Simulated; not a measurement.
# Effect of uniaxial strain ε_zz = +0.50 % on HfC

The parent structure is HfC in the rock salt structure (space group Fm-3m, No. 225; a = 4.651 Å; relaxed with 0.1 eV smearing). Axes: x, y, z lie along the cube axes.

Perturbation: the cell is stretched by 0.50 % along z with no lateral relaxation; the atoms relax in the strained cell.

All numbers come from PBE (PAW; 420 eV plane waves; no spin-orbit coupling). Settings: 21×21×21 k-points, 0.1 eV Fermi–Dirac smearing.

The volume per atom goes up by 0.06 Å³, from 12.58 Å³ to 12.64 Å³ and the space group becomes I4/mmm (No. 139) (base: Fm-3m (No. 225)). The shortest interatomic distance remains 2.326 Å and the energy increases by 0.5 meV/atom. The pressure (mean of the normal stresses, compression positive) goes from zero to -1.1 GPa and the band gap stays zero. The stress (xx, yy, zz, yz, xz, xy; compression positive) comes out as (-0.5, -0.5, -2.4, 0.0, 0.0, 0.0) GPa.

Whether these cells are dynamically stable was not tested. The final runs are not spin-polarised.
